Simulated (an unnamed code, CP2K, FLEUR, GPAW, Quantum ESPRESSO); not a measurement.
One structure in several programs: LuCl3 (P6_3/mmc, 8 atoms in the cell)

Self-consistent single point.

```yaml
crystal:
  lattice:
    - [9.50178, 0.00000, 0.00000]
    - [-4.75089, 8.22878, 0.00000]
    - [0.00000, 0.00000, 3.48646]
  atoms:
    - { symbol: Lu, position: [0.66667, 0.33333, 0.25000] }
    - { symbol: Lu, position: [0.33333, 0.66667, 0.75000] }
    - { symbol: Cl, position: [0.78410, 0.21590, 0.75000] }
    - { symbol: Cl, position: [0.21590, 0.78410, 0.25000] }
    - { symbol: Cl, position: [0.56820, 0.78410, 0.25000] }
    - { symbol: Cl, position: [0.43180, 0.21590, 0.75000] }
    - { symbol: Cl, position: [0.78410, 0.56820, 0.75000] }
    - { symbol: Cl, position: [0.21590, 0.43180, 0.25000] }
```

All programs got the same cell, k-point mesh and kind of occupations (some realise fixed ones as a very narrow smearing) (in the unnamed code's words: kpoints.mp_grid.grid = 2 2 5; scf.occupations.method = fixed); potentials, basis and cutoffs are each program's usual ones.

```tsv
code	model	pressure (GPa)	largest force (eV/Å)	gap on the mesh (eV)	k-points	cutoff
Quantum ESPRESSO	LDA (PZ), PseudoDojo standard norm-conserving (PBE) pseudopotentials	-2.32	0.372	3.300	6	100 Ry
GPAW	LDA (Perdew-Wang 92), GPAW PAW datasets LDA (gpaw-data 1.0.1)	-2.10	0.333	3.389	6	850 eV
unnamed code	LDA (PW92), PAW files made with PBE	-2.19	0.356	3.379	6	420 eV
CP2K	LDA (Pade form), GPW, DZVP-MOLOPT-SR-GTH basis, GTH-PADE potentials (GTH_POTENTIALS)	-2.46	0.382	3.377	12	grid 500 Ry
FLEUR	LDA (Perdew-Zunger), all-electron FLAPW (FLEUR), scalar-relativistic valence	–	0.329	3.380	6	Kmax 4.4 1/bohr
```

A dash marks a value that a program does not give, or that is left out as unsure.

Gaps are read on the mesh.

The spread over the programs that give each value: pressure within 0.36 GPa; largest force within 0.053 eV/Å; gap on the mesh within 0.089 eV.

The starting cell comes from a database of computed structures (which also holds hypothetical and non-ambient phases and stackings), without a prior relaxation at this level. Its lattice was rescaled by a random factor within 2.5 % of one. On the unnamed code's run: Spin-orbit coupling is off.

Q: Why do the programs differ, and what cannot be compared?

A: Differences of this kind can come from the potentials, where these differ, and from what each basis and cutoff leave unconverged. The zero of total energies and Fermi levels follows the potentials and each program's conventions, so they are not compared here. CP2K uses small atom-centred bases, whose incompleteness enters pressures, forces and empty levels differently from a plane-wave cutoff. FLEUR treats all electrons, but the usual bases taken here (sphere radii, linearisation, local orbitals, empty states) were not tested for convergence, so the values are no reference for the others. The unnamed code's pressure is given at a fixed set of plane waves, as the other plane-wave codes print theirs. The same LDA comes in different parametrisations, which differ slightly. The programs reduce the same mesh by symmetry to different extents, which changes the work and not the result.

Left out of this page: ABINIT (with a known weakness of the program).

The unnamed code is a quantum-chemistry and plane-wave program.

Keys are those of the unnamed code.
